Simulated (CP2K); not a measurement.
# Short convergence ladders for LaPb₃ (P4mm, 4 atoms in the cell)

```xyz
4
Lattice="4.9335 0.0000 0.0000 0.0000 4.9335 0.0000 0.0000 0.0000 4.9335" Properties=species:S:1:pos:R:3 pbc="T T T"
La     0.0000     0.0000     0.0500
Pb     0.0000     2.4667     2.4667
Pb     2.4667     0.0000     2.4667
Pb     2.4667     2.4667     0.0000
```

Base method: LDA (Pade form), GPW, DZVP-MOLOPT-SR-GTH basis, GTH-PADE potentials (GTH_POTENTIALS) in CP2K.

Base settings: CUTOFF = 500 Ry; REL_CUTOFF = 50 Ry; SMEAR/METHOD = GAUSSIAN; SIGMA = 0.1 eV; KPOINTS/SCHEME = MONKHORST-PACK 3 3 3; XC_FUNCTIONAL = PADE; La/BASIS_SET = DZVP-MOLOPT-SR-GTH; La/POTENTIAL = GTH-PADE-q11; Pb/BASIS_SET = DZVP-MOLOPT-SR-GTH; Pb/POTENTIAL = GTH-PADE-q4.

**The k-point mesh**

Moved along: GAMMA_CENTERED.

The second cell is the first with its lattice scaled by 0.98.

Only quantities that move along the ladder and can be compared are tabulated.

| KPOINTS/SCHEME | free energy less the last step's (meV/atom) | energy of the compressed cell less the first (meV/atom) | pressure (GPa) | largest difference of a force vector from the last step's (eV/Å) |
|---|---|---|---|---|
| MONKHORST-PACK 2 2 2 | 314.31 | 7.94 | -0.93 | 0.076 |
| MONKHORST-PACK 3 3 3 | 15.71 | -27.30 | -3.81 | 0.061 |
| MONKHORST-PACK 4 4 4 | 31.99 | -14.39 | -2.79 | 0.046 |
| MONKHORST-PACK 6 6 6 | -0.80 | -21.19 | -3.39 | 0.003 |
| MONKHORST-PACK 7 7 7 | -7.39 | -21.60 | -3.43 | 0.007 |
| MONKHORST-PACK 8 8 8 | 3.28 | -21.15 | -3.37 | 0.007 |
| MONKHORST-PACK 9 9 9 | 0.00 | -21.03 | -3.38 | 0.000 |

Coarsest KPOINTS/SCHEME that holds the pressure within 0.2 GPa of the last step, with all finer ones: MONKHORST-PACK 6 6 6; the step before is off by 0.59 GPa.

Coarsest KPOINTS/SCHEME that holds the forces within 0.02 eV/Å of the last step, with all finer ones: MONKHORST-PACK 6 6 6; the step before is off by 0.046 eV/Å.

Coarsest KPOINTS/SCHEME that holds the energy of the compressed cell less the first within 0.5 meV/atom of the last step, with all finer ones: MONKHORST-PACK 8 8 8; the step before is off by 0.57 meV/atom.

**The k-point mesh at a smearing width of 0.05 eV**

In this ladder: SIGMA = 0.05 eV. Moved along: GAMMA_CENTERED.

The second cell is the first with its lattice scaled by 0.98.

Only quantities that move along the ladder and can be compared are tabulated.

```csv
KPOINTS/SCHEME,free energy less the last step's (meV/atom),energy of the compressed cell less the first (meV/atom),pressure (GPa),largest difference of a force vector from the last step's (eV/Å)
MONKHORST-PACK 3 3 3,19.15,-28.82,-4.02,0.062
MONKHORST-PACK 4 4 4,33.64,-14.00,-2.76,0.044
MONKHORST-PACK 5 5 5,-9.88,-20.40,-3.33,0.005
MONKHORST-PACK 6 6 6,-0.62,-21.28,-3.41,0.004
MONKHORST-PACK 7 7 7,-7.64,-21.57,-3.43,0.008
MONKHORST-PACK 9 9 9,0.00,-21.12,-3.39,0.000
```

Coarsest KPOINTS/SCHEME that holds the forces within 0.02 eV/Å of the last step, with all finer ones: MONKHORST-PACK 5 5 5; the step before is off by 0.044 eV/Å.

Coarsest KPOINTS/SCHEME that holds the energy of the compressed cell less the first within 2 meV/atom of the last step, with all finer ones: MONKHORST-PACK 5 5 5; the step before is off by 7.1 meV/atom.

Coarsest KPOINTS/SCHEME that holds the free energy within 5 meV/atom: not settled: the last two steps still differ by 7.6 meV/atom, over half the tolerance, so the ladder does not show it.

**The width of Gaussian smearing**

In this ladder: KPOINTS/SCHEME = MONKHORST-PACK 5 5 5.

Narrow widths need finer meshes than wide ones, so the last steps can hold mesh noise.

Only quantities that move along the ladder and can be compared are tabulated; pressure and forces are left out, as mesh noise rules them at narrow widths.

| SIGMA | free energy less the last step's (meV/atom) | energy extrapolated to zero width less the last step's (meV/atom) |
|---|---|---|
| 1 eV | -122.24 | 17.92 |
| 0.5 eV | -20.99 | 7.36 |
| 0.2 eV | -1.90 | -0.43 |
| 0.1 eV | 0.00 | 0.00 |

Widest SIGMA that holds the energy extrapolated to zero width within 1 meV/atom of the last step, with all finer ones: 0.2 eV; the step before is off by 7.4 meV/atom.

Widest SIGMA that holds the free energy within 5 meV/atom of the last step, with all finer ones: 0.2 eV; the step before is off by 21 meV/atom.

On the base run: the starting cell comes from a database of computed structures (which also holds hypothetical and non-ambient phases and stackings), without a prior relaxation at this level. Its lattice was rescaled by up to half a per cent. One atom was moved a little off its site on purpose. Values carry the incompleteness of an atom-centred basis. In the base run, with a pressure of about -4 GPa the cell is away from its equilibrium volume at this level. Without a gap this mesh is coarse (it stands for a supercell whose shortest vector is 15 Å).

Left out of this page: 1 run of the series outside the window shown, repeating another row's setting, or not comparable; 1 run of the series failed or unconverged.
